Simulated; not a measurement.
# AlN: biaxial strain +1.50 %, plane normal [001], relaxed out of plane

Consider AlN in the zinc blende structure (space group F-43m, No. 216; a = 4.403 Å). Axes: x, y, z lie along the cube axes.

The change: tensile biaxial strain of 1.50 % in the plane normal to [001], as in epitaxy on a mismatched substrate; the out-of-plane cell vector and the atoms relax.

Method: PBE (PAW; 420 eV plane waves; scalar-relativistic without spin-orbit coupling). k-mesh 13×13×13 (Γ-centred); smearing 0.05 eV (Fermi–Dirac).

The space group changes from F-43m (No. 216) to I-4m2 (No. 119) and the shortest interatomic distance goes up by 0.0088 Å, from 1.907 Å to 1.915 Å. The energy grows by 3.9 meV/atom and the band gap shrinks by 0.17 eV, from 3.31 eV to 3.14 eV. The gap character is indirect, Γ → M and the smallest direct gap shrinks by 0.201 eV (3.98 eV → 3.77 eV). The electron mass becomes 0.50 mₑ along k, 0.34 mₑ across (at X) (base: 0.53 mₑ along k, 0.33 mₑ across (at X)) and the hole mass amounts to 0.30 mₑ out of plane, 1.4 mₑ in plane (at Γ). The valence-band top at Γ (three highest levels, from the VBM) changes from 0.00, 0.00, 0.00 eV to 0.00, -0.12, -0.12 eV and the valley order (the lowest conduction-band minima on the path, energy above the VBM, named in the base's zone) goes from X along ⟨100⟩ 3.31 eV; Γ 3.98 eV to X along [001] 3.14 eV; X along [100] 3.27 eV; Γ 3.77 eV. The out-of-plane strain is -1.64 % and the ratio −ε⊥/ε∥ comes out as 1.10. The mean in-plane stress (compression positive) comes out as -3.8 GPa.

Final structure (turned so that z lies along the plane normal):

```
CELL_PARAMETERS angstrom
      3.16022     0.00000     0.00000
      0.00000     3.16022     0.00000
      1.58011    -1.58011     2.16538
ATOMIC_POSITIONS crystal
  Al 0.00000 0.00000 0.00000
  N  0.75000 0.75000 0.50000
```

Masses are band curvatures over ±0.01 Å⁻¹ around the edge. Along k means along the line from Γ to the band edge. No phonon test of stability was made. This is not the structure that AlN has at room temperature and ambient pressure. Labels are those of the standard path for the cell's own space group.
